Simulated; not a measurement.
Structures of equal composition on the (111) surface of silicon: B on one of 4 surface atoms, no caps; B on one of 4 atoms under the surface, no caps. The slabs share one bottom face, and each structure is named by its start. These are constructed structures in small cells; real faces may alloy, dewet or reconstruct in larger ones, and not all known structures of the face are among them. Slabs of about 14 Å, Fermi-Dirac smearing of 0.025 eV. Bottom of the slabs: built like the top, H on every dangling bond, free. Relaxed from the named starts with such symmetry as they have, on meshes of like density; energies extrapolated to zero smearing; spin only where a row says so; no spin-orbit coupling, no U. Brackets mark spin-polarised runs, whose order is one that fits the cell. Where a second, spin-polarised start was run, the lower counts.

These are PBE (plane waves to 420 eV, PAW) values and carry that method's errors.

**Question.** Order them by energy per 1x1 cell (lowest first) at the level PBE.

**Answer.** B on one of 4 atoms under the surface, no caps (0.000 eV (like top atoms buckled by 1.1 Å) [spin start, no net moment], no gap on the mesh), B on one of 4 surface atoms, no caps (0.088 eV [spin, 0.9 μB a cell], no gap on the mesh)
